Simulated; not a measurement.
A structure of (Pb,Sn)(Se,Te) alloy cell Pb3Sn5Se5Te3 (rock salt start) off equilibrium:

```xyz
32
Lattice="-6.2422 6.2413 6.2411 6.2420 -6.2418 6.2413 6.2420 6.2417 -6.2416" Properties=species:S:1:pos:R:3 pbc="T T T"
Pb     6.1266     3.2393    -3.1396
Pb     6.3673     0.1141     0.0174
Sn     6.3763    -3.1363     3.2610
Pb     3.2289     6.2565    -3.1385
Sn    -0.1208     0.0089     0.0979
Pb     3.0982     3.2231     0.0107
Sn     3.0078     0.1321     3.2670
Sn     6.2418     3.1341     3.1258
Sn     3.1306    -3.1012     6.3602
Sn    -0.0259     6.2366    -0.0153
Sn    -0.0009     2.9988     2.9889
Pb     3.1515     6.1128     3.1337
Sn     0.0259    -0.1074     6.1431
Sn     3.2319     3.1014     6.2335
Sn    -3.1449     6.2377     2.9679
Pb    -3.2408     3.0118     6.1134
Se     3.1219    -0.0009     6.2398
Se    -3.1218     3.1348     3.0726
Se     3.1208     6.2170    -0.0220
Te     0.0771     3.0438     6.2103
Se     3.1233     3.0841     3.1425
Te     0.0572    -0.0353     9.3617
Se    -0.0476     9.3636    -0.0417
Te     3.0408     0.0360     0.0078
Te    -0.0530     6.1979     3.0346
Te     3.1409    -3.0773     3.2037
Se     9.4203    -0.0013     0.0225
Se    -0.0234     3.1189     0.0073
Se     3.0902     3.1096    -3.1440
Se     0.0070     0.0344     3.1185
Se     6.2621     3.1735     0.0423
Te     6.2325     0.0332     3.2071
```

Level of theory: PBE (plane waves to 420 eV, PAW). Spin–orbit coupling is left out. Its k-point mesh 3×3×3, Fermi–Dirac width 0.01 eV.

### Question
What forces act on the atoms (eV/Å, in the order given), and what is the pressure?

### Answer
| atom | Fx | Fy | Fz |
|---|---|---|---|
| Pb1 | 0.213 | -0.239 | 0.035 |
| Pb2 | -0.204 | -0.145 | -0.075 |
| Sn3 | -0.187 | 0.061 | -0.206 |
| Pb4 | -0.209 | -0.029 | 0.055 |
| Sn5 | 0.219 | -0.012 | -0.140 |
| Pb6 | 0.063 | -0.156 | -0.022 |
| Sn7 | 0.165 | -0.215 | -0.277 |
| Sn8 | -0.005 | -0.082 | -0.042 |
| Sn9 | -0.043 | -0.027 | -0.224 |
| Sn10 | 0.066 | 0.014 | 0.102 |
| Sn11 | 0.005 | 0.231 | 0.232 |
| Pb12 | -0.144 | 0.237 | -0.042 |
| Sn13 | -0.072 | 0.143 | 0.137 |
| Sn14 | -0.185 | 0.039 | 0.017 |
| Sn15 | 0.158 | 0.030 | 0.254 |
| Pb16 | 0.187 | 0.158 | 0.213 |
| Se17 | 0.006 | -0.004 | 0.038 |
| Se18 | -0.007 | 0.046 | 0.042 |
| Se19 | 0.006 | 0.103 | 0.049 |
| Te20 | -0.125 | 0.129 | 0.070 |
| Se21 | 0.011 | -0.006 | 0.073 |
| Te22 | -0.133 | 0.176 | 0.003 |
| Se23 | 0.017 | -0.013 | -0.003 |
| Te24 | 0.151 | -0.156 | -0.002 |
| Te25 | 0.101 | 0.011 | 0.286 |
| Te26 | 0.034 | -0.033 | -0.132 |
| Se27 | -0.067 | 0.000 | -0.041 |
| Se28 | -0.073 | -0.006 | -0.031 |
| Se29 | -0.024 | -0.055 | -0.062 |
| Se30 | 0.104 | 0.012 | -0.007 |
| Se31 | 0.071 | -0.053 | 0.018 |
| Te32 | -0.098 | -0.160 | -0.318 |

Pressure: 0.51 GPa.
